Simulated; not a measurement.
The parent structure is AlSb in the zinc blende structure (space group F-43m, No. 216).

```yaml
crystal:
  lattice:
    - [0.00000, 3.07852, 3.07852]
    - [3.07852, 0.00000, 3.07852]
    - [3.07852, 3.07852, 0.00000]
  atoms:
    - { symbol: Sb, position: [0.75000, 0.75000, 0.75000] }
    - { symbol: Al, position: [0.00000, 0.00000, 0.00000] }
```

Cartesian axes are those of the cell as printed.

Method: PBEsol, PAW, 420 eV (no SOC).

Strains are applied to the cell and any free atomic positions relax.

One change was made to it. Results:

The band gap decreases by 0.27 eV (1.14 eV → 0.87 eV); the energy rises by 105 meV/atom; the smallest direct gap rises by 1.124 eV, from 1.47 eV to 2.60 eV; the pressure goes up by 10.06 GPa, from 0.01 GPa to 10.07 GPa.

Task: Which change produced these results?
A. isotropic strain +0.54 %
B. strain tensor (xx, yy, zz, yz, xz, xy) = (−0.95, +0.71, −0.06, −0.32, −1.36, +0.77) %
C. isotropic strain −4.51 %
D. uniaxial strain ε_xx = −0.92 %

Result: C, isotropic strain −4.51 %. For comparison, the band gap in the other runs: strain tensor (xx, yy, zz, yz, xz, xy) = (−0.95, +0.71, −0.06, −0.32, −1.36, +0.77) % gives 0.93 eV; isotropic strain +0.54 % gives 1.17 eV; uniaxial strain ε_xx = −0.92 % gives 1.06 eV.

With Sb present, leaving out spin-orbit coupling can change the band edges. Semilocal Kohn–Sham gaps tend to fall short of experiment. Whether these cells are dynamically stable was not tested.
